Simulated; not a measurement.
```xyz
45
Lattice="3.9365 0.0000 0.0000 0.0000 3.9365 0.0000 0.0000 0.0000 36.0717" Properties=species:S:1:pos:R:3 pbc="T T T"
Sr     0.0000     0.0000     0.0210
O      1.9682     1.9682    -0.0097
Ti     1.9682     1.9682     1.9440
O      1.9682     0.0000     1.9502
O      0.0000     1.9682     1.9502
Sr     0.0000     0.0000     3.9341
O      1.9682     1.9682     3.9233
Ti     1.9682     1.9682     5.8891
O      1.9682     0.0000     5.8909
O      0.0000     1.9682     5.8909
Sr     0.0000     0.0000     7.8620
O      1.9682     1.9682     7.8596
Ti     1.9682     1.9682     9.8273
O      1.9682     0.0000     9.8277
O      0.0000     1.9682     9.8277
Sr     0.0000     0.0000    11.7963
O      1.9682     1.9682    11.7958
Ti     1.9682     1.9682    13.7639
O      1.9682     0.0000    13.7639
O      0.0000     1.9682    13.7639
Sr     0.0000     0.0000    15.7316
O      1.9682     1.9682    15.7320
Ti     1.9682     1.9682    17.7006
O      1.9682     0.0000    17.7001
O      0.0000     1.9682    17.7001
Sr     0.0000     0.0000    19.6658
O      1.9682     1.9682    19.6682
Ti     1.9682     1.9682    21.6388
O      1.9682     0.0000    21.6370
O      0.0000     1.9682    21.6370
Sr     0.0000     0.0000    23.5938
O      1.9682     1.9682    23.6046
Ti     1.9682     1.9682    25.5839
O      1.9682     0.0000    25.5777
O      0.0000     1.9682    25.5777
Sr     0.0000     0.0000    27.5069
O      1.9682     1.9682    27.5376
Hf     1.9682     1.9682    29.6792
O      1.9682     0.0000    29.6743
O      0.0000     1.9682    29.6743
Sr     0.0000     0.0000    31.7998
O      1.9682     1.9682    31.7998
Hf     1.9682     1.9682    33.9203
O      1.9682     0.0000    33.9253
O      0.0000     1.9682    33.9253
```

Calculation: PBE (plane waves to 420 eV, PAW). No spin–orbit coupling; the runs are not spin-polarised; PBE gaps are too small against experiment. Its k-point mesh 6×6×1, Fermi–Dirac width 0.01 eV.

Task: This cell holds two materials in layers. Name them, and give its gap.

Result: A (001) superlattice of 7 unit cells of SrTiO3 and 2 of SrHfO3 (both in the cubic perovskite type), in-plane lattice that of SrTiO3; the cell holds Sr9O27Ti7Hf2 (SrHfO3 held in this type, which need not be the stable form; untilted and non-polar, as the cell's symmetry holds it, where a distortion can lie lower).
- strain of bulk SrHfO3 held on this lattice, in plane and along the normal: -5.15 %, then +2.63 %
- PBE gap of the superlattice over the mesh and listed points off it: 1.84 eV
